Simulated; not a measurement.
## Ag, alloy series

Base system: Ag in the fcc (Cu type) structure (space group Fm-3m, No. 225; a = 4.0544 Å).

The other end (x = 1) is Cu in the fcc (Cu type) structure (space group Fm-3m, No. 225): 11.32 Å³/atom, gap zero.

Cu replaces a fraction x of Ag; each row is one arrangement (x, atoms in the cell, starting space group or random), fully relaxed.

Computed with plane-wave PAW DFT at the PBEsol level (unnamed code 420 eV), no spin-orbit coupling.

Notes on the quantities. mixing energy: to 0.01 eV only: unlike meshes or grids; deviation of the volume from the linear: Vegard-type) interpolation.

```json
[
 {"case": "base", "mixing energy": "–", "density": "10.75 g/cm³", "shortest interatomic distance": "2.867 Å", "deviation of the volume from the linear": "–"},
 {"case": "x(Cu) = 0.25, 4 atoms, Cmmm", "mixing energy": "[?]", "density": "10.40 g/cm³", "shortest interatomic distance": "[?]", "deviation of the volume from the linear": "[?]"},
 {"case": "x(Cu) = 0.25, 4 atoms, P4/mmm", "mixing energy": "+0.05 eV/atom", "density": "10.47 g/cm³", "shortest interatomic distance": "2.665 Å", "deviation of the volume from the linear": "+0.1 %"},
 {"case": "x(Cu) = 0.75, 4 atoms, Pmmm", "mixing energy": "+0.08 eV/atom", "density": "9.74 g/cm³", "shortest interatomic distance": "2.466 Å", "deviation of the volume from the linear": "+0.6 %"},
 {"case": "x(Cu) = 0.75, 4 atoms, P4/mmm", "mixing energy": "+0.07 eV/atom", "density": "9.75 g/cm³", "shortest interatomic distance": "2.477 Å", "deviation of the volume from the linear": "+0.5 %"}
]
```

### Question
Fill in the withheld entries from the trend.

### Answer

- x(Cu) = 0.25, 4 atoms, Cmmm, mixing energy: +0.09 eV/atom
- x(Cu) = 0.25, 4 atoms, Cmmm, shortest interatomic distance: 2.789 Å
- x(Cu) = 0.25, 4 atoms, Cmmm, deviation of the volume from the linear: +0.8 %

These are small ordered cells, not random alloys; other orderings at the same x differ. Whether these cells are dynamically stable was not tested. All final runs are without spin polarisation.
